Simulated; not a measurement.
# Response to strain in NaCl

The reference is NaCl in the rock salt structure (space group Fm-3m, No. 225; a = 5.6955 Å). Axes: x, y, z lie along the cube axes.

Strains are applied to the cell and any free atomic positions relax; under biaxial strain the out-of-plane vector relaxes too.

Level of theory: plane-wave PAW DFT at the PBE level (unnamed code 420 eV), no spin-orbit coupling.

```csv
"biaxial strain, plane normal [111], relaxed out of plane (%)",out-of-plane strain (%)
0,0.00
0.42,-0.31
0.83,-0.63
1.25,-0.95
1.67,-1.28
2.08,?
2.5,-1.92
```

Problem. Fit ε⊥ = −νε + γε² (strains in %) to the rows shown and predict the withheld row.

Solution. Least squares on the printed values gives ν = 0.75 (the biaxial Poisson response) and γ = -0.006 (largest residual 0.01 %); this predicts -1.59 %, and the run gives -1.60 %, in agreement.

No phonon test of stability was made.
